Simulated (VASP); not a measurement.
**PbS: stress against strain**

PbS (rock salt, Fm-3m, 25.672 Å³/atom and stress up to 0.07 GPa in the relaxed cell, cube axes along x, y and z) under an equal strain ε along x and y, with z held. PBEsol in VASP (plane waves, PAW), 480 eV, 10×10×10 Γ-centred mesh, Gaussian smearing 0.05 eV; ions are relaxed, or left where forces stay under 0.02 eV/Å, within the symmetry of each cell. Stress is positive for a compressed cell.

Here s stands for strain and y for stress xx.

```csv
strain (%),stress xx (GPa)
-2.00,?
-1.00,1.84
-0.50,0.93
0.00,0.07
0.50,-0.73
1.00,-1.48
```

The 5 complete rows are fitted with a straight line, y against s. Means: s 0, y 0.126. About the means, the sum of products is -4.1500 and the sum of squares of s is 2.5000; the slope is their ratio. Least squares gives y = 0.126 - 1.6600·s. Residuals (row less fit): 0.054, -0.026, -0.056, -0.026, 0.054; standard error 0.059 (degrees of freedom: 3). The slope gives the elastic constants C11 + C12 = 166 ± 4 GPa (± standard error of the fit, which holds the terms cut off).

What does the fit predict for y at s = -2.00, and how far is the calculated value from it?

y = 0.126 - 1.6600 × (-2.0) = 3.446 GPa. The calculation gives 3.81 GPa, 0.364 GPa above the prediction (6.9 % of the range of y in the table). The row lies outside the fitted rows, so this is an extrapolation. From the scatter of the fitted rows alone, a prediction at this place has a standard error of 0.098 GPa, so the miss is 3.7 times that.

A polynomial of degree 2 through the 6 other runs of the series gives 3.81 there, so most of the miss is curvature that the fit leaves out. This level leaves no gap over 0.05 eV at strain -2.00 %. Spin-orbit coupling is left out, which can shift these values for the heavy elements here. Rows are the converged runs of the series near zero and its far end, less any whose ions stayed unrelaxed beside relaxed ones; series whose fitted rows scatter by over a few per cent of the range, as at a crossing or softening among them, aren't shown in this form. Most that stay on the fit to the last digits aren't either.
